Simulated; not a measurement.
## CO on the 1x1 (0001) surface of corundum (cut with top plane Al), one in a 1x1 cell, started at the site 'hollow Al-O-O-O over O at depth 2.3 Å'

Host crystal: corundum, with a band gap (PBE, scalar-relativistic without spin-orbit coupling).

Calculation: PBE (plane waves to 420 eV, PAW).

Slab: 22 atoms, 6.7 Å thick at the start under the adsorbate (thin: gaps and levels are the slab's own); k 6x6x1, smearing 0.01 eV, dipole-corrected; 9 atoms held, the rest relaxed; no symmetry held; no spin, no spin-orbit, no U, no dispersion correction. At the end it is bonded to Al. In PBE it is, or lies within 0.03 eV of, the lowest of the starts that converged.

The adsorption energy against CO(g) comes out as -439 meV. The gap of the slab on its k-mesh comes out as 2.30 eV and the highest filled level below the top vacuum level is 4.82 eV. The change of the step from the bottom to the top vacuum level, against the clean slab comes out as -1.75 eV and the energy released by relaxation comes out as 0.86 eV. The height of the binding atom over the mean of the host atoms within 0.3 Å of the top one comes out as 2.299 Å. The nearest host atoms of the binding atom is Al at 2.18 Å, O at 2.65 Å, O at 3.07 Å. The largest move of a host atom is 0.16 Å, the caution is the clean host was not checked against rearrangement in a larger or rattled cell and the note is in the relaxation the adsorbate left its starting site by 1.3 Å. The cost comes out as about 12 core-minutes (a rough figure).

A negative adsorption energy means that the adsorbate is more stable on the surface than in its reference.
